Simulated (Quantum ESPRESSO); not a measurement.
Output of a Quantum ESPRESSO run (abridged):

```
     file Ca.pz-spn-kjpaw_psl.1.0.0.UPF: wavefunction(s)  3S renormalized
     file Al.pz-n-kjpaw_psl.1.0.0.UPF: wavefunction(s)  3S 3P renormalized
     file Zn.pz-dn-kjpaw_psl.1.0.0.UPF: wavefunction(s)  4S 3D renormalized
     Message from routine setup:
     using ibrav=0 with symmetry is DISCOURAGED, use correct ibrav instead
     G-vector sticks info
     --------------------
     sticks:   dense  smooth     PW     G-vecs:    dense   smooth      PW
     Sum        2833    1901    559                57015    31041    5067

     bravais-lattice index     =            0
     lattice parameter (alat)  =      12.1282  a.u.
     unit-cell volume          =     650.0245 (a.u.)^3
     number of atoms/cell      =            5
     number of atomic types    =            3
     number of electrons       =        40.00
     number of Kohn-Sham states=           24
     kinetic-energy cutoff     =      50.0000  Ry
     charge density cutoff     =     300.0000  Ry
     scf convergence threshold =      1.0E-11
     mixing beta               =       0.7000
     number of iterations used =            8  plain     mixing
     Exchange-correlation= SLA  PZ   NOGX NOGC
                           (   1   1   0   0   0   0   0)

     crystal axes: (cart. coord. in units of alat)
               a(1) = (  -0.319554   0.319554   0.892060 )
               a(2) = (   0.319554  -0.319554   0.892060 )
               a(3) = (   0.319554   0.319554  -0.892060 )

     reciprocal axes: (cart. coord. in units 2 pi/alat)
               b(1) = (  0.000000  1.564683  0.560500 )
               b(2) = (  1.564683  0.000000  0.560500 )
               b(3) = (  1.564683  1.564683  0.000000 )

     ./Ca.pz-spn-kjpaw_psl.1.0.0.UPF
     Pseudo is Projector augmented-wave + core cor, Zval = 10.0
     Shape of augmentation charge: PSQ
     Using radial grid of 1169 points,  6 beta functions with:
     Q(r) pseudized with 0 coefficients

     ./Al.pz-n-kjpaw_psl.1.0.0.UPF
     Pseudo is Projector augmented-wave + core cor, Zval =  3.0
     Shape of augmentation charge: PSQ
     Using radial grid of 1135 points,  6 beta functions with:
     Q(r) pseudized with 0 coefficients

     ./Zn.pz-dn-kjpaw_psl.1.0.0.UPF
     Pseudo is Projector augmented-wave + core cor, Zval = 12.0
     Shape of augmentation charge: PSQ
     Using radial grid of 1201 points,  6 beta functions with:
     Q(r) pseudized with 0 coefficients

     atomic species   valence    mass     pseudopotential
     Ca               10.00    40.07800     Ca( 1.00)
     Al                3.00    26.98150     Al( 1.00)
     Zn               12.00    65.38000     Zn( 1.00)

     16 Sym. Ops., with inversion, found

   Cartesian axes

     site n.     atom                  positions (alat units)
         1        Ca     tau(   1) = (   0.0000000   0.0000000   0.0000000  )
         2        Al     tau(   2) = (   0.3195535   0.0000000   0.4460300  )
         3        Al     tau(   3) = (   0.0000000   0.3195535   0.4460300  )
         4        Zn     tau(   4) = (   0.0000000   0.0000000   0.6991431  )
         5        Zn     tau(   5) = (   0.0000000   0.0000000   1.0849769  )

     number of k points=    18  Gaussian smearing, width (Ry)=  0.0073
                       cart. coord. in units 2pi/alat
        k(    1) = (   0.0000000   0.0000000   0.0000000), wk =   0.0160000
        k(    2) = (   0.3129366   0.3129366   0.0000000), wk =   0.0640000
        k(    3) = (   0.6258732   0.6258732   0.0000000), wk =   0.0640000
   [... 15 lines left out ...]

     Dense  grid:    57015 G-vectors     FFT dimensions: (  72,  72,  72)

     Smooth grid:    31041 G-vectors     FFT dimensions: (  60,  60,  60)

     Initial potential from superposition of free atoms

     starting charge      39.9864, renormalised to      40.0000

     Self-consistent Calculation

     iteration #  1     ecut=    50.00 Ry     beta= 0.70
     Davidson diagonalization with overlap
     ethr =  1.00E-02,  avg # of iterations =  5.0

     Threshold (ethr) on eigenvalues was too large:
     Diagonalizing with lowered threshold

     Davidson diagonalization with overlap
     c_bands:  1 eigenvalues not converged
     ethr =  1.50E-04,  avg # of iterations = 11.7

     total energy              =    -682.26678234 Ry
     estimated scf accuracy    <       0.03024759 Ry

     iteration #  2     ecut=    50.00 Ry     beta= 0.70
     Davidson diagonalization with overlap
     ethr =  7.56E-05,  avg # of iterations =  5.8

     total energy              =    -682.27084750 Ry
     estimated scf accuracy    <       0.00323296 Ry

     iteration #  3     ecut=    50.00 Ry     beta= 0.70
     Davidson diagonalization with overlap
     c_bands:  1 eigenvalues not converged
     c_bands:  1 eigenvalues not converged
     c_bands:  1 eigenvalues not converged
     ethr =  8.08E-06,  avg # of iterations = 10.3

     total energy              =    -682.27149245 Ry
     estimated scf accuracy    <       0.00165092 Ry

   [... 6 blocks of this kind left out ...]

     iteration # 10     ecut=    50.00 Ry     beta= 0.70
     Davidson diagonalization with overlap
     ethr =  7.16E-13,  avg # of iterations = 10.1

     total energy              =    -682.27205518 Ry
     estimated scf accuracy    <          2.5E-10 Ry

     iteration # 11     ecut=    50.00 Ry     beta= 0.70
     Davidson diagonalization with overlap
     ethr =  6.28E-13,  avg # of iterations =  2.9

     End of self-consistent calculation

          k = 0.0000 0.0000 0.0000 (  3905 PWs)   bands (ev):

   -32.6486 -13.9538 -13.8861 -13.8861  -1.4567   0.2631   0.3922   0.3922
     0.4191   0.4760   0.5537   0.6396   0.6396   0.6506   0.7252   3.5339
     3.9826   7.0288   7.0288   8.6354   9.1107   9.4949   9.9513   9.9513

          k = 0.3129 0.3129 0.0000 (  3878 PWs)   bands (ev):

   -32.6466 -13.9488 -13.9057 -13.9033  -0.8317   0.2716   0.3824   0.4143
     0.4729   0.4785   0.5568   0.5958   0.6312   0.6655   0.7887   3.5904
     4.5605   5.0718   6.0285   7.4189   7.7085  10.6355  11.3247  11.5769

   [... 16 blocks of this kind left out ...]

     the Fermi energy is     7.7493 ev

!    total energy              =    -682.27205518 Ry
     estimated scf accuracy    <          4.1E-12 Ry
     smearing contrib. (-TS)   =      -0.00117529 Ry
     internal energy E=F+TS    =    -682.27087989 Ry

     The total energy is F=E-TS. E is the sum of the following terms:
     one-electron contribution =    -203.74866232 Ry
     hartree contribution      =     138.53540015 Ry
     xc contribution           =    -109.84643418 Ry
     ewald contribution        =    -203.30670892 Ry
     one-center paw contrib.   =    -303.90447462 Ry

     convergence has been achieved in  11 iterations

     Forces acting on atoms (cartesian axes, Ry/au):

     atom    1 type  1   force =    -0.00000000   -0.00000000    0.00000000
     atom    2 type  2   force =     0.00000000    0.00000000    0.00000000
     atom    3 type  2   force =    -0.00000000   -0.00000000    0.00000000
     atom    4 type  3   force =     0.00000000    0.00000000    0.00166955
     atom    5 type  3   force =     0.00000000    0.00000000   -0.00166955

     Total force =     0.002361     Total SCF correction =     0.000003

          total   stress  (Ry/bohr**3)                   (kbar)     P=      -52.00
  -0.00033464   0.00000000   0.00000000          -49.23        0.00        0.00
   0.00000000  -0.00033464  -0.00000000            0.00      -49.23       -0.00
   0.00000000   0.00000000  -0.00039120            0.00        0.00      -57.55

   JOB DONE.
```

**Question.** Write an input that gives this output.

**Answer.** Other spellings and defaults could give the same log, and not every line can be read from it. The input that was run (DFT, LDA (PZ), plane waves, PSlibrary PAW (LDA) pseudopotentials):

```fortran
&control
    calculation = 'scf',
    outdir = './work',
    pseudo_dir = './',
    tprnfor = .true.,
    tstress = .true.,
/
&system
    ibrav = 0,
    nat = 5,
    ntyp = 3,
    ecutwfc = 50,
    ecutrho = 300,
    occupations = 'smearing',
    smearing = 'gaussian',
    degauss = 0.0073499,
/
&electrons
    conv_thr = 1.0e-11,
/
ATOMIC_SPECIES
Ca    40.0780  Ca.pz-spn-kjpaw_psl.1.0.0.UPF
Al    26.9815  Al.pz-n-kjpaw_psl.1.0.0.UPF
Zn    65.3800  Zn.pz-dn-kjpaw_psl.1.0.0.UPF
CELL_PARAMETERS bohr
  -3.875607184     3.875607184    10.819077016
   3.875607184    -3.875607184    10.819077016
   3.875607184     3.875607184   -10.819077016
ATOMIC_POSITIONS crystal
Ca    0.000000000    0.000000000    0.000000000
Al    0.250000000    0.750000000    0.500000000
Al    0.750000000    0.250000000    0.500000000
Zn    0.391870000    0.391870000    0.000000000
Zn    0.608130000    0.608130000    0.000000000
K_POINTS automatic
5 5 5  0 0 0
```

The starting cell comes from a database of computed structures (which also holds hypothetical and non-ambient phases and stackings), without a prior relaxation at this level. Its lattice was rescaled by up to half a per cent. With a pressure of about -5 GPa the cell is away from its equilibrium volume at this level.
